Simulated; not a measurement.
**SiO2, pressure series**

Base system: SiO$_{2}$ (space group I4/mmm, No. 139; a = 8.972 Å, c = 5.251 Å; a cell from a computed database, its experimental status unchecked).

Cell and atoms are relaxed at each pressure.

Calculations: PBEsol (plane waves to 420 eV, PAW, without spin-orbit coupling).

```tsv
variant	lattice parameter a	band gap	c/a ratio	width of the top valence band	electron mass
base	8.972 Å	5.48 eV	0.585	0.36 eV	0.60 mₑ (at Γ)
pressure −2 GPa	9.029 Å	5.42 eV	0.583	0.33 eV	0.59 mₑ (at Γ)
pressure −1 GPa	9.000 Å	5.45 eV	0.584	0.35 eV	0.60 mₑ (at Γ)
pressure 0.3 GPa	8.964 Å	5.48 eV	0.585	0.36 eV	0.60 mₑ (at Γ)
pressure 0.7 GPa	8.953 Å	5.49 eV	0.586	0.37 eV	0.60 mₑ (at Γ)
pressure 1.5 GPa	8.929 Å	5.51 eV	0.587	0.39 eV	0.60 mₑ (at Γ)
pressure 3 GPa	8.888 Å	5.53 eV	0.589	0.42 eV	0.61 mₑ (at Γ)
pressure 5 GPa	8.833 Å	5.54 eV	0.591	0.46 eV	0.62 mₑ (at Γ)
pressure 7.5 GPa	8.766 Å	5.55 eV	0.595	0.50 eV	0.62 mₑ (at Γ)
pressure 10 GPa	8.699 Å	5.54 eV	0.599	0.56 eV	0.63 mₑ (at Γ)
```

Load acts through the strain it causes; cell and atoms are relaxed under it. Masses are band curvatures over ±0.01 Å⁻¹ around the edge. Whether these cells are dynamically stable was not tested. No other phases were tried under pressure.

The program is an electronic-structure code.
